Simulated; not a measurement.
Here is the system:

A slab with vacuum along the third vector:

```
CELL_PARAMETERS angstrom
      6.81788     0.00000     0.00000
      3.26207     6.61546     0.00000
      0.00000     0.00000    28.50000
ATOMIC_POSITIONS crystal
  O  0.31970 0.38734 0.28815
  O  0.69870 0.51851 0.30406
  O  0.23334 0.02678 0.30721
  Zr 0.06875 0.37070 0.31971
  O  0.93646 0.69249 0.32217
  Zr 0.58103 0.81423 0.32941
  Zr 0.02126 0.92337 0.33927
  O  0.67059 0.05713 0.32665
  Zr 0.53156 0.37074 0.33809
  O  0.34322 0.70252 0.35779
  O  0.89804 0.22553 0.36404
  O  0.25828 0.34473 0.37584
  O  0.63340 0.78020 0.39906
  O  0.99630 0.88515 0.41298
  O  0.55281 0.40532 0.41989
  Zr 0.36143 0.74211 0.43218
  O  0.23725 0.05357 0.43914
  Zr 0.87769 0.19792 0.43994
  Zr 0.31724 0.29399 0.44676
  O  0.96143 0.43386 0.44905
  Zr 0.84220 0.74085 0.45686
  O  0.64377 0.07953 0.46812
  O  0.20153 0.60293 0.47440
  O  0.57088 0.71316 0.48720
  O  0.93106 0.14773 0.51280
  O  0.30040 0.25796 0.52560
  O  0.85817 0.78136 0.53188
  Zr 0.65974 0.12004 0.54314
  O  0.54050 0.42703 0.55095
  Zr 0.18469 0.56690 0.55324
  Zr 0.62425 0.66297 0.56006
  O  0.26468 0.80732 0.56086
  Zr 0.14050 0.11878 0.56782
  O  0.94912 0.45557 0.58011
  O  0.50563 0.97574 0.58702
  O  0.86853 0.08069 0.60094
  O  0.24366 0.51616 0.62416
  O  0.60389 0.63536 0.63596
  O  0.15871 0.15837 0.64221
  Zr 0.97038 0.49015 0.66191
  O  0.83135 0.80376 0.67335
  Zr 0.48068 0.93752 0.66073
  Zr 0.92091 0.04667 0.67059
  O  0.56548 0.16840 0.67783
  Zr 0.43318 0.49019 0.68029
  O  0.26859 0.83411 0.69279
  O  0.80323 0.34238 0.69594
  O  0.18224 0.47355 0.71185
```

Set-up: 48 atoms, O32Zr16, 12.1 Å thick at the start; mesh 3x3x1; 0.025 eV smearing; dipole correction on; single point; on the structure that PBE left under its start's symmetry; no spin, no spin-orbit, no U.

Question: Predict the surface energy (mean of both faces) from HSE06, at the PBE geometry.

Answer: 1.09 J/m²

Question: Predict the electron affinity (the ionisation potential less the bulk band gap) from HSE06, at the PBE geometry.

Answer: 2.66 eV

Question: What is the computed ionisation potential (bulk valence edge below the top vacuum level) (HSE06, at the PBE geometry)?

Answer: 7.85 eV

Question: Predict the highest filled level below the top vacuum level from HSE06, at the PBE geometry.

Answer: 7.59 eV
